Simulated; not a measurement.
Subject: the energy of cell A over Ni (fcc) and Si (diamond). Reaction: 2 Ni (fcc) + 20 Si (diamond) → cell A. Negative: the products are lower in energy. The value is per atom of the right-hand side.

Cell A: a periodic stack of composition Ni2Si20, 2.72 g/cm³, strained in plane, with a, b and their angle held at those of Si (diamond, Fd-3m); spin state with PBE: no moments, k-point mesh 9×9×1.
```xyz
22
Lattice="3.8679 0.0000 0.0001 1.9339 3.3497 0.0001 -1.9333 -1.1162 32.0379" Properties=species:S:1:pos:R:3 pbc="T T T"
Ni    -0.0002    -0.0001     0.1516
Si     1.9337     1.1164     0.6378
Si     1.9344     1.1168    31.3740
Ni     1.9342     1.1167     2.9741
Si     3.8681     2.2333     3.7898
Si     0.0003     0.0002     2.4879
Si     1.9341     1.1167    29.0216
Si     0.0002     0.0001    28.2388
Si     0.0003     0.0002    25.8700
Si     3.8682     2.2333    25.0814
Si     3.8682     2.2333    22.7128
Si     1.9343     1.1168    21.9237
Si     1.9342     1.1167    19.5553
Si     0.0003     0.0001    18.7660
Si     3.8684     2.2334     6.1422
Si     0.0005     0.0003     6.9249
Si     0.0004     0.0003     9.2937
Si     1.9344     1.1168    10.0825
Si     1.9343     1.1168    12.4510
Si     3.8682     2.2333    13.2401
Si     3.8683     2.2334    15.6085
Si     0.0005     0.0003    16.3976
```

Reference: Ni (fcc, Fm-3m), 1 atom in the cell; spin state with PBE: net moment 0.6 μB a cell, k-point mesh 30×30×30 on the run's own vectors. Conventional cell: a = 3.521 Å, b = 3.521 Å, c = 3.521 Å, α = 90.00°, β = 90.00°, γ = 90.00°.

Reference: Si (diamond, Fd-3m), 2 atoms in the cell, a perfect crystal on lattice vectors that match the other cells', k-point mesh 9×9×9 on the run's own vectors.

Computed with an electronic-structure code (plane waves, PAW), the program's default PAW set, cutoff 420 eV, 500 eV for r2SCAN. The structures are at rest with PBE, within the held lattices; other levels are single points on them. Neutral cells; Fermi-Dirac smearing of at most 0.10 eV in the solids, energies taken to zero width. The lattices are those relaxed with PBE or held as stated, so at other levels the solids can be strained, which adds to the spread. Larger cells are relaxed from a start prepared with the learned potential CHGNet till forces fall under 0.03 eV/Å, which some starts already meet. A dispersion term (D3(BJ), or D4 for r2SCAN) was computed beside these levels and is taken off wherever the name lacks it. Nuclei at rest; no vibrational terms. No structure search was made; lower ones may exist. No search over spin orders was made beyond those shown. Values are for these cell sizes. Cell A has symmetry R-3m and got no random move, so less symmetric positions, which may lie lower, weren't tried.

Question: What value does PBE give?

Answer: -76 meV/atom, for 2 Ni (fcc) + 20 Si (diamond) → cell A.

Question: What do the other levels give, and how wide is the spread?

Answer: 
```csv
Functional,value (meV/atom),less PBE
r2SCAN,-76,0
```

The levels span only 0 meV/atom, too little to tell them apart.

The program is a code for electronic structure.
